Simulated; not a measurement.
Consider TiAl (space group P4/mmm, No. 123; a = 2.8241 Å, c = 4.0748 Å; relaxed with 0.1 eV smearing). Axes: x, y, z lie along a, b, c of the conventional cell.

Calculations: PBE (PAW; 420 eV plane waves; spin-orbit coupling left out).

Perturbation: uniaxial strain ε_xx = −3.00 %, all other strain components held at zero, atoms relaxed at fixed cell.

Q: Estimate the effect on the energy relative to the base.

A: The energy increases by 9.7 meV/atom.

Q: What does the calculation give for the stress after the change?

A: The stress (xx, yy, zz, yz, xz, xy; compression positive) comes out as (6.6, 1.8, 2.7, 0.0, 0.0, 0.0) GPa.

Whether these cells are dynamically stable was not tested. The final runs are not spin-polarised.
